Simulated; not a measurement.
## beta Ga2O3: the defect Ga vacancy + Ga vacancy + Si on the Ga site + Ga interstitial

Level of theory: PBE, PAW (plane waves to 420 eV). Cell: 160 sites, 1×4×2 repeats of a cell of 20 atoms; final energies on a 2×2×2 shifted mesh. Site at the start: a built cluster, 5.4 Å across. Charged cells carry a point-charge image correction with potential alignment at far atoms. Dielectric constants: PBE linear response of the host. Host gap at this level: 2.01 eV. Finite-size and sampling errors can reach tenths of an eV here. The semilocal functional narrows the gap, so deep levels can fall outside it. Spin–orbit coupling is left out. Each state is the lowest found from its start.

Formation energies E_f are given with the Fermi level at the valence-band maximum. Chemical conditions: Ga-rich (Δμ(Ga) = 0.00 eV, Δμ(Si) = -2.27 eV, bounded by alpha cristobalite; only phases computed here count, gases as isolated molecules at 0 K); O-rich (Δμ(Ga) = -4.56 eV, Δμ(Si) = -8.35 eV, bounded by alpha cristobalite; only phases computed here count, gases as isolated molecules at 0 K). Reference phases: Ga: alpha gallium, Si: silicon.

The name describes the start; the neighbours show where the atoms ended.

Charges with a result: +1, 0, −1. Others weren't obtained, and one of them could lie lower, also by skipping a charge.

```csv
charge,moment (μB),point group,largest move off a lattice site (Å),neighbours of the last Ga atom of the defect at the end (Å),image correction with alignment (eV),"E_f, Ga-rich (eV)","E_f, O-rich (eV)"
+1†,3.0,–,0.21,"O 1.95, O 1.95, O 1.98, O 1.98, O 1.98, O 2.39",-0.11,–,–
0†,not spin-polarised,–,0.21,"O 1.96, O 1.96, O 1.98, O 1.99, O 1.99, O 2.40",0.00,8.46,5.42
−1,1.0,Cs,0.21,"O 1.97, O 1.97, O 1.99, O 1.99, O 1.99, O 2.41",0.33,8.61,5.57
```

† Not settled in this cell, so no level is given: charge +1: a level filled in part; charge 0: a level filled in part, carriers not clearly localised. The neutral cell was run only without spin polarisation, though it holds two holes (by formal charges, the shells are full at −2). A spin-polarised state could lie lower, so its E_f is provisional.

Point groups are those of the whole cell at tolerances of 0.03 and 0.1 Å ("near" where only the looser one holds); none is given for unsettled states.

Starting moments that weren't kept: charge +1 began with 1 μB and ended with 3.0.

Flagged in the runs: a doubtful potential alignment, a host whose relaxation on this sampling wasn't shown to rest, a strain field that reaches the edge of the cell.
